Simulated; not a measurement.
**Ti, response to strain**

Take Ti in the hcp (Mg type) structure (space group P6_3/mmc, No. 194; relaxed with 0.1 eV smearing) as the base.

```yaml
crystal:
  lattice:
    - [2.93950, 0.00000, 0.00000]
    - [-1.46975, 2.54568, 0.00000]
    - [0.00000, 0.00000, 4.65386]
  atoms:
    - { symbol: Ti, position: [0.33333, 0.66667, 0.75000] }
    - { symbol: Ti, position: [0.66667, 0.33333, 0.25000] }
```

Cartesian axes are those of the cell as printed.

Strains are applied to the cell and any free atomic positions relax; under biaxial strain the out-of-plane vector relaxes too.

All numbers come from PBE, no spin-orbit coupling, earlier PAW set.

Notes on the quantities. pressure: mean of the normal stresses, compression positive.

| variant | volume per atom | pressure | space group |
|---|---|---|---|
| base | 17.41 Å³ | 0.0 GPa | P6_3/mmc (No. 194) |
| biaxial strain −0.64 %, plane normal [001], relaxed out of plane | 17.28 Å³ | 0.8 GPa | P6_3/mmc (No. 194) |
| uniaxial strain ε_xx = −0.43 % | 17.34 Å³ | 0.5 GPa | Cmcm (No. 63) |
| uniaxial strain ε_xx = +5.62 % | 18.39 Å³ | -5.5 GPa | Cmcm (No. 63) |

Stability against distortions was not tested. The final runs are not spin-polarised.
